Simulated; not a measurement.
Base system: Rb in the bcc (W type) structure (space group Im-3m, No. 229; a = 5.571 Å; relaxed with 0.1 eV smearing). Axes: x, y, z lie along the cube axes.

The values are results of DFT with PBEsol, PAW potentials and a 420 eV plane-wave cutoff, scalar-relativistic without spin-orbit coupling, not measurements.

Now apply this change: tensile biaxial strain of 1.50 % in the plane normal to [001], as in epitaxy on a mismatched substrate; the out-of-plane cell vector and the atoms relax.

Problem. Predict the new in-plane stress.

Solution. The mean in-plane stress (compression positive) is −0.025 GPa, a small tension, as Rb is very soft.

Problem. Predict the new ratio −ε⊥/ε∥.

Solution. The ratio −ε⊥/ε∥ amounts to 1.56.

Stability against distortions was not tested. All final runs are without spin polarisation.
